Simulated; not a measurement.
Start of a relaxation of monoclinic HfO2 with Zn and one O vacancy, 48 sites, prepared with a machine-learned potential:

```xyz
47
Lattice="10.3230 0.0000 0.0000 0.0000 10.4240 0.0000 -0.8983 0.0000 5.2765" Properties=species:S:1:pos:R:3 pbc="T T T"
Zn     0.8714     2.6363     3.6166
Hf     0.7888     7.5973     3.7470
Hf     5.9392     2.4191     3.7222
Hf     5.9052     7.5347     3.7136
Hf     3.4332     2.8176     1.5279
Hf     3.4923     8.0310     1.5643
Hf     8.7120     2.8058     1.5890
Hf     8.6692     8.0378     1.5381
Hf     3.0172     4.9588     4.1916
Hf     2.9998    10.2411     4.2041
Hf     8.2173     4.9553     4.1897
Hf     8.0036    10.1104     4.1556
Hf     1.3170     0.1873     1.2506
Hf     1.2605     5.4277     1.0797
Hf     6.3637     0.2535     1.0932
Hf     6.4122     5.3923     1.0869
O     -0.4202     6.1305     4.4734
O      4.7514     0.9028     4.4899
O      4.7425     6.0850     4.4821
O      4.7100     4.2789     0.7942
O      4.6585     9.5419     0.8127
O      9.8424     4.3345     0.8268
O      9.8585     9.5732     0.6660
O      4.2313     3.4955     3.4238
O      4.2187     8.7185     3.4446
O      9.3402     3.4207     3.4759
O      9.4311     8.8597     3.3750
O      0.0175     1.6095     1.7742
O      0.0411     6.9603     1.8386
O      5.2088     1.7228     1.8351
O      5.1981     6.8977     1.8343
O      1.4861     3.9228     5.1875
O      1.4236     9.0877     5.1679
O      6.6263     3.8750     5.1364
O      6.5616     9.0594     5.1307
O      2.6567     1.2718     0.1257
O      2.8168     6.5713     0.1460
O      7.9795     1.3074     0.1358
O      7.9700     6.5589     0.1402
O      2.4476     1.2375     2.7544
O      2.3530     6.5120     2.7927
O      7.5397     1.2341     2.8019
O      7.5475     6.4887     2.7781
O      1.9646     4.0116     2.4822
O      1.9013     9.1432     2.5580
O      7.0656     3.9307     2.4999
O      7.0374     9.1334     2.5055
```

All values below come from PBE (plane waves to 420 eV, PAW). Spin–orbit coupling is left out. Its k-point mesh 2×2×4, Fermi–Dirac width 0.01 eV.

Held fixed: nothing of the cell; free forces relaxed under 0.03 eV/Å.

Problem. What does it relax into, and how much energy is released?

Solution. The energy falls by 0.122 eV, and the end has space group P1.

```xyz
47
Lattice="10.3276 0.0422 0.0106 0.0426 10.4112 0.0250 -0.8933 0.0090 5.2641" Properties=species:S:1:pos:R:3 pbc="T T T"
Zn     0.8512     2.6548     3.7413
Hf     0.8186     7.6102     3.7775
Hf     5.9675     2.4518     3.7334
Hf     5.9574     7.5488     3.7366
Hf     3.4307     2.8461     1.5513
Hf     3.5236     8.0404     1.5761
Hf     8.7304     2.8161     1.5920
Hf     8.7096     8.0841     1.5365
Hf     3.0486     4.9867     4.2199
Hf     3.0465    10.2479     4.1896
Hf     8.2583     4.9796     4.2024
Hf     8.0273    10.1402     4.1542
Hf     1.3219     0.2003     1.2252
Hf     1.2858     5.4315     1.1380
Hf     6.3518     0.2868     1.0957
Hf     6.4580     5.4190     1.1162
O     -0.3857     6.1137     4.4746
O      4.7577     0.9265     4.4659
O      4.7894     6.0929     4.4874
O      4.7449     4.3122     0.8274
O      4.6782     9.5874     0.8518
O      9.8701     4.3771     0.8880
O      9.9276     9.6184     0.6493
O      4.2526     3.5186     3.4364
O      4.2606     8.7139     3.4793
O      9.3456     3.3887     3.5438
O      9.4821     8.9219     3.3691
O      0.0294     1.6021     1.8019
O      0.0744     6.9748     1.8543
O      5.2225     1.7781     1.8159
O      5.2317     6.9259     1.8462
O      1.5072     3.9631     5.2472
O      1.4588     9.0970     5.1938
O      6.6532     3.8914     5.1734
O      6.6052     9.0755     5.1494
O      2.5564     1.3286    -0.0129
O      2.8531     6.5858     0.1603
O      8.0113     1.3361     0.1087
O      8.0283     6.5798     0.1403
O      2.5584     1.2103     2.6499
O      2.3944     6.5141     2.8027
O      7.5411     1.2584     2.7593
O      7.6043     6.5040     2.7682
O      1.9406     4.0020     2.5556
O      1.9237     9.1464     2.5909
O      7.0949     3.9612     2.5448
O      7.0560     9.1466     2.5163
```
